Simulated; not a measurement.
# What pressure 100 GPa does to MoSe2

Consider MoSe2 in the 2H-MoS2 type structure (space group P6_3/mmc, No. 194; a = 3.3049 Å, c = 13.0914 Å; layered, stacked along the Cartesian z axis).

One thing is altered: a hydrostatic pressure of 100 GPa.

Calculations: unnamed code, r2SCAN+rVV10, PAW, cutoff 500 eV, no spin-orbit coupling, earlier PAW set. Γ-centred 11×11×3 mesh, Fermi–Dirac width 0.05 eV.

| quantity | base | changed | shift |
|---|---|---|---|
| volume per atom | 20.64 Å³ | 12.63 Å³ | -8.01 Å³ |
| density | 6.81 g/cm³ | 11.12 g/cm³ | +4.31 g/cm³ |
| lattice parameter a | 3.305 Å | 2.844 Å | -0.461 Å |
| c/a ratio | 3.961 | 3.806 | -0.155 |
| shortest interatomic distance | 2.527 Å | 2.353 Å | -0.174 Å |
| enthalpy H = E + PV relative to the base's energy | – | +9.40 eV/atom | – |
| band gap | 0.98 eV | zero | – |

A case with no gap was solved on a k-mesh chosen for an insulator, which is coarse for it. Load acts through the strain it causes; cell and atoms are relaxed under it. Stability against distortions was not tested. No other phases were tried under pressure. All final runs are without spin polarisation.
